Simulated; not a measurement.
Step 5 of a relaxation of a melt-quenched model of amorphous Hf18O36Cu2. It is a model cell: composition and starting density were chosen by hand, and all elements were melted together.

```
CuHf9O18
1.0
    8.91430     0.00000     0.00000
    0.00000     8.91430     0.00000
    0.00000     0.00000     8.91430
Hf O Cu
18 36 2
Cartesian
  7.80399   1.86760   8.00126
  6.04733   5.31537   5.27207
  2.46559   0.16753   3.58791
  1.72377   6.81864   1.02245
  7.46986   5.52993   8.61357
  1.68368   3.35798   1.39670
  0.02999   7.65081   5.78766
  4.83515   2.59887   6.83607
  8.05638   8.65741   2.04699
  0.10256   2.59715   4.77774
  1.92460   1.05190   7.35850
  4.87523   1.34565   1.52934
  1.63697   4.60927   6.95323
  6.13258   8.78074   4.74459
  5.01062   6.74717   1.75250
  4.16601   7.48713   7.67503
  7.16830   3.56995   2.35020
  2.76175   5.69463   4.11950
  8.52658   6.96172   0.92469
  5.28687   7.38630   5.96780
  4.41445   8.52607   0.69914
  1.62417   5.21018   2.45205
  6.50161   1.44252   6.29279
  3.92663   0.62960   7.01170
  1.48302   4.17006   4.88997
  8.81616   6.02038   6.98033
  2.11964   7.98445   8.13566
  1.20335   4.87349   8.93258
  4.66309   3.65984   5.11888
  6.20873   4.44409   7.11401
  1.71144   1.27180   5.17480
  8.19458   0.39829   4.27561
  1.66878   7.40208   4.69468
  7.43096   4.04395   4.34324
  3.61065   5.99895   0.32469
  3.08119   5.85765   6.33434
  6.40844   1.80661   2.76465
  1.14681   8.60266   2.09318
  2.84736   2.99739   7.32095
 -0.04514   0.29805   7.05194
  5.31709   2.44569  -0.10281
  7.77602   3.54851   0.36606
  6.48460   5.30638   1.63521
  4.78811   5.83173   3.73526
  5.96773   6.83572   8.55705
  6.27290   8.01812   2.73682
  7.25399   0.66815   0.55011
  3.13481   7.24498   2.63378
  7.38567   6.92517   4.83542
  0.98982   1.89870   8.96050
  0.19501   2.75723   2.70517
  2.86993   1.76497   2.25840
  4.41391   0.49574   3.90875
  0.08834   3.05122   6.73768
  4.15703   3.18207   3.37126
  4.37856   4.10079   0.98214
```

The numbers are results of PBE, scalar-relativistic without spin-orbit coupling (plane waves to 420 eV, PAW), not measurements. Sampling: the zone centre alone; Fermi-Dirac width 0.02 eV; no spin polarisation.

Task: List the forces that the calculation returns.

Result: 
| atom | Fx | Fy | Fz |
|---|---|---|---|
| Hf1 | -0.20 | 0.21 | 0.04 |
| Hf2 | 0.09 | 0.11 | 0.03 |
| Hf3 | 0.11 | 0.13 | -0.01 |
| Hf4 | 0.04 | -0.04 | -0.04 |
| Hf5 | 0.12 | 0.09 | -0.07 |
| Hf6 | -0.26 | -0.30 | 0.16 |
| Hf7 | 0.10 | 0.05 | 0.02 |
| Hf8 | -0.05 | -0.10 | 0.00 |
| Hf9 | 0.02 | 0.06 | 0.04 |
| Hf10 | 0.11 | -0.05 | 0.08 |
| Hf11 | 0.01 | -0.04 | 0.02 |
| Hf12 | 0.06 | 0.07 | -0.05 |
| Hf13 | -0.13 | -0.04 | 0.02 |
| Hf14 | -0.08 | 0.17 | 0.07 |
| Hf15 | -0.10 | 0.15 | -0.05 |
| Hf16 | -0.09 | -0.07 | -0.05 |
| Hf17 | 0.26 | -0.09 | 0.21 |
| Hf18 | -0.07 | -0.02 | 0.19 |
| O19 | -0.07 | -0.13 | -0.04 |
| O20 | 0.06 | -0.05 | -0.01 |
| O21 | -0.03 | 0.01 | 0.02 |
| O22 | 0.12 | -0.12 | 0.00 |
| O23 | -0.05 | -0.02 | -0.06 |
| O24 | -0.04 | 0.02 | 0.04 |
| O25 | 0.02 | 0.03 | 0.01 |
| O26 | -0.01 | -0.02 | 0.04 |
| O27 | -0.01 | -0.01 | 0.00 |
| O28 | 0.02 | -0.09 | 0.03 |
| O29 | -0.03 | 0.00 | 0.33 |
| O30 | -0.01 | 0.00 | -0.02 |
| O31 | -0.04 | -0.04 | -0.02 |
| O32 | -0.01 | 0.03 | -0.06 |
| O33 | 0.02 | -0.04 | 0.00 |
| O34 | 0.03 | -0.02 | -0.03 |
| O35 | 0.10 | -0.04 | 0.04 |
| O36 | 0.07 | 0.10 | 0.01 |
| O37 | -0.01 | -0.12 | -0.05 |
| O38 | -0.03 | -0.06 | 0.00 |
| O39 | 0.06 | 0.03 | 0.11 |
| O40 | -0.04 | -0.06 | -0.05 |
| O41 | 0.17 | -0.18 | -0.07 |
| O42 | 0.08 | 0.03 | -0.05 |
| O43 | -0.13 | 0.04 | -0.08 |
| O44 | 0.03 | 0.07 | 0.02 |
| O45 | 0.02 | 0.00 | 0.00 |
| O46 | 0.02 | -0.01 | -0.03 |
| O47 | 0.00 | -0.04 | 0.01 |
| O48 | -0.04 | 0.03 | -0.04 |
| O49 | 0.01 | -0.02 | 0.00 |
| O50 | 0.02 | 0.06 | 0.05 |
| O51 | 0.04 | 0.18 | -0.25 |
| O52 | -0.13 | -0.18 | -0.37 |
| O53 | -0.06 | -0.15 | 0.12 |
| O54 | 0.01 | -0.02 | 0.00 |
| Cu55 | 0.09 | 0.54 | -0.56 |
| Cu56 | -0.18 | -0.04 | 0.37 |
(forces in eV/Å)
